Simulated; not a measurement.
Model: beta-cristobalite SiO2(100) with geminal silanols, 2x2 cell, lowest Si atoms H-capped and held; cell 10.3 x 10.3 Å; in-plane lattice constant set by hand; about 5 Å thick over its heavy atoms, 20 atoms held. Method: PBE-D3(BJ) (plane waves to 420 eV, PAW). Sampling: 1x1x1 k points. The slab states were run without spin polarisation. Slab thickness, cell and mesh are as stated and are not converged limits. Energies are static: no zero-point or thermal part. Relaxed states are local minima reached from one prepared geometry each.

One HF a cell is brought to beta-cristobalite SiO2(100) with geminal silanols. Relaxed result near the molecule:

| atom | x (Å) | y (Å) | z (Å) |
|---|---|---|---|
| Si(3) | 5.173 | 5.573 | 5.708 |
| Si(7) | 5.211 | 8.196 | 3.940 |
| O(17) | 4.882 | 9.583 | 4.715 |
| O(19) | 5.664 | 7.015 | 5.027 |
| O(42) | 9.179 | 5.857 | 6.755 |
| H(43) | 8.256 | 5.574 | 6.569 |
| O(46) | 6.660 | 10.465 | 6.549 |
| H(47) | 6.696 | 9.582 | 6.984 |
| O(48) | 6.536 | 5.095 | 6.524 |
| H(49) | 6.359 | 4.704 | 7.393 |
| O(50) | 3.996 | 5.843 | 6.771 |
| F(b0) | 6.806 | 7.942 | 7.242 |
| H(b1) | 6.478 | 7.602 | 6.402 |

**Question.** What is the adsorption energy against the free HF and the slab before, and how much of it is dispersion?

**Answer.** -0.36 eV (negative: bound); the D3 term gives -0.13 eV of it. Hydrogen-bond contacts: F(b0)...H(47) 1.66 Å, H(b1)...O(19) 1.70 Å.

The cristobalite slab is an idealised model of a hydroxylated silica surface, not a relaxed bulk phase. This adsorbed start lies 0.19 eV over the lowest one found with the same atoms.
